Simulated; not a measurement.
Problem. Name crystals whose resistivity at 300 K lies between 8.8 and 13.7 μΩ·cm and whose logarithmic mean phonon energy lies between 16.4 and 26 meV, by the program with PBEsol, DFPT electron-phonon coupling, linearised Boltzmann equation.

Solution. Many crystals can fit; among those computed here:
- ZrRh3 (Pm-3m): 11.5 μΩ·cm, 19.1 meV
- ZrW$_{2}$ (Fd-3m): 11.6 μΩ·cm, 17.4 meV
- ZrH2 (I4/mmm): 12.4 μΩ·cm, 22 meV
- LuH2 (Fm-3m): 11.7 μΩ·cm, 25 meV
- ZrMo2 (Fd-3m): 12.9 μΩ·cm, 18.8 meV

Metals; harmonic phonons alone scatter; means over directions. Halving the electron mesh moves these values by up to 7 %; q meshes are mostly untested. Some of the runs warned that the eigensolver left states short of its tolerance. Spin-orbit coupling is left out.

Formula and space group known from diffraction (Crystallography Open Database), not checked to be the room-temperature form: LuH2 (Fm-3m), ZrH2 (I4/mmm), ZrMo2 (Fd-3m), ZrRh3 (Pm-3m), ZrW2 (Fd-3m). The missing spin-orbit coupling matters most for LuH2 (Fm-3m), ZrW2 (Fd-3m).
